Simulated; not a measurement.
A structure of beta Ga2O3 strained to zinc-blende BP (strained as in a stack) off equilibrium:

```xyz
20
Lattice="3.2162 0.0000 0.0000 0.0000 5.5706 0.0000 0.0000 -2.7947 12.1285" Properties=species:S:1:pos:R:3 pbc="T T T"
Ga     0.0000     4.1758     1.0903
Ga     1.6081    -0.0026     4.9739
Ga     1.6081     1.3072     1.9224
Ga     0.0000     2.8661     4.1418
O      0.0000     0.1513     1.9829
O      1.6081     4.0220     4.0813
O      0.0000     2.6584     2.1068
O      1.6081     1.5149     3.9575
O      0.0000     0.0437     6.0161
O      1.6081     4.1295     0.0481
Ga     1.6081     2.7785     7.1545
Ga     0.0000    -1.3999    11.0382
Ga     0.0000    -0.0902     7.9867
Ga     1.6081     1.4687    10.2060
O      1.6081    -1.2460     8.0471
O      0.0000     2.6246    10.1456
O      1.6081     1.2610     8.1710
O      0.0000     0.1175    10.0217
O      1.6081    -1.3536    12.0804
O      0.0000     2.7322     6.1123
```

Computed with PBE (plane waves to 420 eV, PAW). Spin–orbit coupling is left out. Its k-point mesh 8×5×2, Fermi–Dirac width 0.01 eV.

**Question.** What forces act on the atoms (eV/Å, in the order given), and what is the pressure?

**Answer.** 
| atom | Fx | Fy | Fz |
|---|---|---|---|
| Ga1 | 0.000 | -0.260 | -1.596 |
| Ga2 | 0.000 | 0.260 | 1.596 |
| Ga3 | 0.000 | -0.072 | -0.293 |
| Ga4 | 0.000 | 0.072 | 0.293 |
| O5 | 0.000 | 0.656 | 0.500 |
| O6 | 0.000 | -0.656 | -0.500 |
| O7 | 0.000 | -0.376 | 0.597 |
| O8 | 0.000 | 0.376 | -0.597 |
| O9 | 0.000 | -0.124 | -0.244 |
| O10 | 0.000 | 0.124 | 0.244 |
| Ga11 | 0.000 | -0.260 | -1.596 |
| Ga12 | 0.000 | 0.260 | 1.596 |
| Ga13 | 0.000 | -0.072 | -0.293 |
| Ga14 | 0.000 | 0.072 | 0.293 |
| O15 | 0.000 | 0.656 | 0.500 |
| O16 | 0.000 | -0.656 | -0.500 |
| O17 | 0.000 | -0.376 | 0.597 |
| O18 | 0.000 | 0.376 | -0.597 |
| O19 | 0.000 | -0.124 | -0.244 |
| O20 | 0.000 | 0.124 | 0.244 |

Pressure: 1.99 GPa.
